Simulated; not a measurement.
Starting structure for the (111) surface of germanium, C on one of 4 surface atoms, H on every dangling bond (bottom of the slab: built like the top, H on every dangling bond, free).

```xyz
40
Lattice="8.1459 0.0000 0.0000 -4.0729 7.0545 0.0000 0.0000 0.0000 30.0000" Properties=species:S:1:pos:R:3 pbc="T T T"
Ge     4.0729     0.0000     9.5960
Ge     2.0365     3.5273     9.5960
Ge     0.0000     0.0000     9.5960
Ge    -2.0365     3.5273     9.5960
Ge    -2.0365     5.8788    10.4273
Ge     0.0000     2.3515    10.4273
Ge     2.0365     5.8788    10.4273
Ge     4.0729     2.3515    10.4273
Ge     2.0365     5.8788    12.9215
Ge     4.0729     2.3515    12.9215
Ge    -2.0365     5.8788    12.9215
Ge     0.0000     2.3515    12.9215
Ge     0.0000     4.7030    13.7529
Ge     2.0365     1.1758    13.7529
Ge     4.0729     4.7030    13.7529
Ge     6.1094     1.1758    13.7529
Ge     4.0729     4.7030    16.2470
Ge     6.1094     1.1758    16.2470
Ge     0.0000     4.7030    16.2470
Ge     2.0365     1.1758    16.2470
Ge     2.0365     3.5273    17.0784
Ge     4.0729     0.0000    17.0784
Ge    -2.0365     3.5273    17.0784
Ge     0.0000     0.0000    17.0784
Ge    -2.0365     3.5273    19.5726
Ge     0.0000     0.0000    19.5726
Ge     2.0365     3.5273    19.5726
Ge     4.0729     0.0000    19.5726
C      4.0729     2.3515    20.4040
Ge     2.0365     5.8788    20.4040
Ge     0.0000     2.3515    20.4040
Ge    -2.0365     5.8788    20.4040
H      4.0729     0.0000     8.0260
H      2.0365     3.5273     8.0260
H      0.0000     0.0000     8.0260
H     -2.0365     3.5273     8.0260
H      4.0729     2.3515    21.5340
H      2.0365     5.8788    21.9740
H      0.0000     2.3515    21.9740
H     -2.0365     5.8788    21.9740
```

Method: PBE (plane waves to 420 eV, PAW).

Slab: 40 atoms, 13.9 Å thick at the start with caps and adatoms (thin: gaps and levels are the slab's own); k 4x4x1, smearing 0.025 eV, dipole-corrected; 8 atoms held, the rest relaxed; symmetry of the start imposed; no spin (no spin-polarised run to compare, though such a face may carry moments), no spin-orbit, no U. Held atoms (counted from 1): 13, 14, 15, 16, 17, 18, 19, 20.

### Question
Which atoms move most when this structure relaxes, how far, and what energy is gained?

### Answer
the energy falls by 1.31 eV. In PBE it is, or lies within 0.01 eV a 1x1 cell of, the lowest of the 2 structures of its composition computed so far; larger cells were not tried. Moves over a fifth of the largest (Å, atoms counted from 1):

```csv
atom,Δx,Δy,Δz
H37,0.00,0.00,-0.37
C29,0.00,0.00,-0.34
Ge25,-0.21,-0.12,-0.01
Ge27,0.21,-0.12,-0.01
Ge28,0.00,0.25,-0.01
H38,0.04,0.02,-0.10
H39,0.00,-0.05,-0.10
H40,-0.04,0.02,-0.10
Ge30,0.01,0.00,-0.09
Ge31,0.00,-0.01,-0.09
Ge32,-0.01,0.00,-0.09
```

Path of the relaxation:

| step | E − E_final (eV) | largest force component (eV/Å) |
|---|---|---|
| 1 | 1.307 | 1.808 |
| 2 | 0.185 | 0.775 |
| 3 | 0.033 | 0.395 |
| 4 | 0.003 | 0.169 |
| 5 | 0.000 | 0.053 |
| 6 | 0.000 | 0.004 |
